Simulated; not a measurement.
MgS/ZnSe zinc blende (001) superlattice Mg6Zn6S7Se5 on MgS, with like interfaces (MgS held in this type, which need not be the stable form), space group P-4m2.

```xyz
24
Lattice="4.0292 0.0000 0.0000 0.0000 4.0292 0.0000 0.0000 0.0000 34.0801" Properties=species:S:1:pos:R:3 pbc="T T T"
Mg     0.0000     0.0000     1.3545
S      2.0146     0.0000     2.7772
Mg     2.0146     2.0146     4.2013
S      0.0000     2.0146     5.6255
Mg     0.0000     0.0000     7.0496
S      2.0146     0.0000     8.4737
Mg     2.0146     2.0146     9.8978
S      0.0000     2.0146    11.3219
Mg     0.0000     0.0000    12.7461
S      2.0146     0.0000    14.1702
Mg     2.0146     2.0146    15.5929
S      0.0000     2.0146    17.0129
Zn     0.0000     0.0000    18.3054
Se     2.0146     0.0000    19.7472
Zn     2.0146     2.0146    21.1861
Se     0.0000     2.0146    22.6289
Zn     0.0000     0.0000    24.0713
Se     2.0146     0.0000    25.5138
Zn     2.0146     2.0146    26.9562
Se     0.0000     2.0146    28.3987
Zn     0.0000     0.0000    29.8414
Se     2.0146     0.0000    31.2803
Zn     2.0146     2.0146    32.7221
S      0.0000     2.0146    -0.0655
```

The numbers are results of PBE (plane waves to 420 eV, PAW), not measurements. No spin–orbit coupling; PBE gaps are too small against experiment. Its k-point mesh 6×6×1, Fermi–Dirac width 0.01 eV.

Task: List the levels next to the gap at Γ of this cell's own (folded) zone, from the top of the valence band (the table ends after a fixed count of bands, which can cut a degenerate set).

Result: 
```tsv
band	E − E_v (eV)
v4	-0.340
v3	-0.251
v2	0.000
v1	0.000
c1	1.570
c2	2.290
c3	2.530
c4	2.838
```
